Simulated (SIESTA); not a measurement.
Worked example: self-consistent single point of CdTe (R3m, 2 atoms in the cell) in SIESTA

Method: GGA PBE, numerical atomic orbitals TZP, PseudoDojo PBE standard norm-conserving potentials (rewritten from UPF to PSML) in SIESTA.

The input file:

```
# files in the folder: Cd.psml Te.psml (PseudoDojo PBE standard)
SystemName  CdTe
SystemLabel siesta

NumberOfAtoms                2
NumberOfSpecies              2
%block ChemicalSpeciesLabel
  1 48 Cd
  2 52 Te
%endblock ChemicalSpeciesLabel
LatticeConstant              1.0 Ang
%block LatticeVectors
     0.000000000    3.249720000    3.249720000
     3.249720000    0.000000000    3.249720000
     3.249720000    3.249720000    0.000000000
%endblock LatticeVectors
AtomicCoordinatesFormat      Bohr
%block AtomicCoordinatesAndAtomicSpecies
     0.054557362    0.054557362    0.054557362  1
     3.070540391    3.070540391    3.070540391  2
%endblock AtomicCoordinatesAndAtomicSpecies

XC.functional                GGA
XC.authors                   PBE
PAO.BasisSize                TZP
PAO.EnergyShift              0.01 Ry
MeshCutoff                   300 Ry
%block kgrid.MonkhorstPack
    3   0   0  0.0
    0   3   0  0.0
    0   0   3  0.0
%endblock kgrid.MonkhorstPack
OccupationFunction           FD
ElectronicTemperature        0.05 eV

MaxSCFIterations             150
SCF.Mixer.Method             Broyden
SCF.Mixer.Weight             0.2
SCF.Mixer.History            8
SCF.DM.Tolerance             1.0E-05
Diag.ParallelOverK           true
WriteForces                  true
```

Log, with long lists cut:

```
reinit: Reading from file input.fdf

reinit: System Name: CdTe
reinit: System Label: siesta

coor:   Atomic-coordinates input format  =     Cartesian coordinates
coor:                                            (in Bohr units)

siesta: Atomic coordinates (Bohr) and species
siesta:      0.05456   0.05456   0.05456  1        1
siesta:      3.07054   3.07054   3.07054  2        2

siesta: System type = bulk

initatomlists: Number of atoms, orbitals, and projectors:      2    47    51

siesta: ******************** Simulation parameters ****************************
redata: Spin configuration                          = none
redata: Time-Reversal Symmetry                      = T
redata: Number of Atomic Species                    =        2
redata: Mesh Cutoff                                 =   300.0000 Ry
redata: Net charge of the system                    =     0.0000 |e|
redata: Min. number of SCF Iter                     =        0
redata: Max. number of SCF Iter                     =      150
redata: SCF convergence failure will abort job
redata: SCF mix quantity                            = Hamiltonian
redata: Mix DM or H after convergence               =   F
redata: Recompute H after scf cycle                 =   F
redata: Mix DM in first SCF step                    =   T
redata: No kicks to SCF
redata: DM Mixing Weight for Kicks                  =     0.5000
redata: Require Harris convergence for SCF          =   F
redata: Harris energy tolerance for SCF             =     0.000100 eV
redata: Require DM convergence for SCF              =   T
redata: DM tolerance for SCF                        =     0.000010
redata: Require EDM convergence for SCF             =   F
redata: EDM tolerance for SCF                       =     0.001000 eV
redata: Require H convergence for SCF               =   T
redata: Hamiltonian tolerance for SCF               =     0.001000 eV
redata: Require (free) Energy convergence for SCF   =   F
redata: (free) Energy tolerance for SCF             =     0.000100 eV
redata: Using DFT-D3 dispersion                     =   F
redata: Using Saved Data (generic)                  =   F
redata: Method of Calculation                       = Diagonalization
redata: Electronic Temperature                      =   580.2259 K
redata: Number of TDED substeps                     =        3
redata: Dynamics option                             = Single-point calculation
redata: Save all siesta data in one NC              =   F
redata: ***********************************************************************

%block SCF.Mixers
  Broyden
%endblock SCF.Mixers

%block SCF.Mixer.Broyden
  # Mixing method
  method broyden

  # Mixing options
  weight 0.2000
  weight.linear 0.2000
  weight.prime 0.2000
  history 8
%endblock SCF.Mixer.Broyden

DM_history_depth set to one: no extrapolation allowed by default for geometry relaxation
Size of DM history Fstack: 1
Total number of electrons:    36.000000
Total ionic charge:    36.000000

* ProcessorY, Blocksize:    1  48

* Orbital distribution balance (max,min):    47    47

 Kpoints in:           18 . Kpoints trimmed:           14

siesta: k-grid: Number of k-points = 14
siesta: k-points from Monkhorst-Pack grid
siesta: k-cutoff (effective) =     6.894 Ang
siesta: k-point supercell and displacements
siesta: k-grid:     3     0     0      0.000
siesta: k-grid:     0     3     0      0.000
siesta: k-grid:     0     0     3      0.000

diag: Algorithm                                     = D&C
diag: Parallel over k                               =   F
diag: Use parallel 2D distribution                  =   F
diag: Parallel block-size                           = 48
diag: Parallel distribution                         =     1 x     1
diag: Used triangular part                          = Lower
diag: Absolute tolerance                            =  0.100E-15
diag: Orthogonalization factor                      =  0.100E-05
diag: Memory factor                                 =  1.0000

superc: Internal auxiliary supercell:     3 x     3 x     3  =      27
superc: Number of atoms, orbitals, and projectors:     54   1269   1377

                        Single-point calculation

superc: Internal auxiliary supercell:     3 x     3 x     3  =      27
superc: Number of atoms, orbitals, and projectors:     54   1269   1377

outcell: Unit cell vectors (Ang):
        0.000000    3.249720    3.249720
        3.249720    0.000000    3.249720
        3.249720    3.249720    0.000000

outcell: Cell vector modules (Ang)   :    4.595798    4.595798    4.595798
outcell: Cell angles (23,13,12) (deg):     60.0000     60.0000     60.0000
outcell: Cell volume (Ang**3)        :     68.6385
new_DM -- step:     1
Initializing Density Matrix...

Attempting to read DM from file... Failed...
DM filled with atomic data:

InitMesh: MESH = 40 x 40 x 40 = 64000
InitMesh: Mesh cutoff (required, used) =   300.000   314.045 Ry

stepf: Fermi-Dirac step function

        iscf     Eharris(eV)        E_KS(eV)     FreeEng(eV)     dDmax    Ef(eV) dHmax(eV)
   scf:    1    -7610.929907    -7617.481598    -7617.481600  1.541982 -2.629812 13.169125
   scf:    2    -7621.597321    -7619.780379    -7619.780384  0.252376 -2.881195  6.493316
   scf:    3    -7620.796077    -7620.455427    -7620.455458  0.225362 -3.107739  0.895238
   scf:    4    -7620.419434    -7620.447453    -7620.447501  0.062697 -3.273185  1.047014
   scf:    5    -7620.472207    -7620.461401    -7620.461438  0.020574 -3.271025  0.481112
   scf:    6    -7620.466348    -7620.464134    -7620.464170  0.009771 -3.259229  0.229883
   [... 3 lines left out ...]
   scf:   10    -7620.464958    -7620.464958    -7620.464994  0.000179 -3.250207  0.000559
   scf:   11    -7620.464958    -7620.464958    -7620.464994  0.000020 -3.250200  0.000386
   scf:   12    -7620.464958    -7620.464958    -7620.464994  0.000016 -3.250204  0.000302
   scf:   13    -7620.464958    -7620.464958    -7620.464994  0.000012 -3.250204  0.000237
   scf:   14    -7620.464958    -7620.464958    -7620.464994  0.000010 -3.250205  0.000192

SCF Convergence by DM+H criterion
max |DM_out - DM_in|         :     0.0000099846
max |H_out - H_in|      (eV) :     0.0001922547
SCF cycle converged after 14 iterations

Using DM_out to compute the final energy and forces

siesta: E_KS(eV) =            -7620.4650

siesta: E_KS - E_eggbox =     -7620.4650

siesta: Atomic forces (eV/Ang):
     1   -0.167856   -0.167856   -0.167856
     2    0.165623    0.165623    0.165623
   Tot   -0.002233   -0.002233   -0.002233
   Max    0.167856
   Res    0.166743    sqrt( Sum f_i^2 / 3N )
   Max    0.167856    constrained

Stress tensor Voigt[x,y,z,yz,xz,xy] (kbar):      -12.79      -12.79      -12.79       -5.80       -5.80       -5.80
(Free)E + p*V (eV/cell)    -7619.9171
Target enthalpy (eV/cell)    -7620.4650

siesta: Program's energy decomposition (eV):
siesta: Ebs     =     -1188.798194
siesta: Eions   =      9963.039769
siesta: Ena     =      1085.732078
siesta: Ekin    =      3224.631344
siesta: Enl     =      -684.340198
siesta: Eso     =         0.000000
siesta: Edftu   =         0.000000
siesta: DEna    =        43.996732
siesta: DUscf   =         1.128465
siesta: DUext   =         0.000000
siesta: Ex      =     -1255.446598
siesta: Ec      =       -73.127013
siesta: Exc     =     -1328.573611
siesta: Eharris =     -7620.464958
siesta: Etot    =     -7620.464958
siesta: FreeEng =     -7620.464994

siesta: Atomic forces (eV/Ang):
siesta:      1   -0.167856   -0.167856   -0.167856
siesta:      2    0.165623    0.165623    0.165623
siesta: ----------------------------------------
siesta:    Tot   -0.002233   -0.002233   -0.002233

siesta: Stress tensor (static) (eV/Ang**3):
siesta:    -0.007982   -0.003623   -0.003623
siesta:    -0.003623   -0.007982   -0.003623
siesta:    -0.003623   -0.003623   -0.007982

siesta: Cell volume =         68.638507 Ang**3

siesta: Pressure (static):
siesta:                Solid            Molecule  Units
siesta:           0.00008693          0.00004471  Ry/Bohr**3
siesta:           0.00798176          0.00410471  eV/Ang**3
siesta:          12.78818155          6.57646445  kBar
```

The run converged in 14 iterations.

The starting cell has typed, rounded lattice constants, without a prior relaxation at this level. Its lattice was rescaled by up to half a per cent. One atom was moved a little off its site on purpose. Values carry the incompleteness of an atom-centred basis.
